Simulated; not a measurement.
We consider chalcopyrite LiInTe₂, described by BLYP (PAW).

Run with plane-wave cutoff 520 eV, 8×8×8 k mesh, Fermi–Dirac smearing 0.01 eV, scalar-relativistic PAW data made under PBE.

Shape and atoms are relaxed at each volume.

Pressure at four volumes; x = ln(V/36.237 Å³). One pressure is withheld.

| V (Å³/atom) | x | P (GPa) |
|---|---|---|
| 34.787 | -0.0408 | ? |
| 35.512 | -0.0202 | 0.435 |
| 36.237 | 0.0000 | 0.003 |
| 37.686 | 0.0392 | -0.729 |

Task: Pass a parabola P(x) through the three rows shown, estimate the bulk modulus and its pressure derivative near zero pressure, and predict the withheld pressure.

Result: Slopes between the rows: (0.003 − (0.435))/(0.0000 − (-0.0202)) = -21.39 and (-0.729 − (0.003))/(0.0392 − (0.0000)) = -18.67 GPa. Their difference over the span 0.0594 is c = 2.72/0.0594 = 45.8 GPa, so P(x) = 0.435 + (-21.39)(x − (-0.0202)) + 45.8 (x − (-0.0202))(x − (0.0000)). At the middle row B = −dP/dx = −[-21.39 + 45.8 × 0.0202] = 20.5 GPa, and B′ = dB/dP = 2c/B = 4.5. At x = -0.0408 the parabola gives 0.914 GPa; the run gives 0.917 GPa. The Birch–Murnaghan fit to the energies at all volumes has B0 = 20.4 GPa and B′ = 4.6.

Note: the cell is over a tenth larger than the published one: the level's own overestimate first of all, though another phase or state, or a fault of the published cell, is possible; the bulk modulus comes from volumes at which shape and atoms were relaxed.

Spin–orbit coupling is not included.
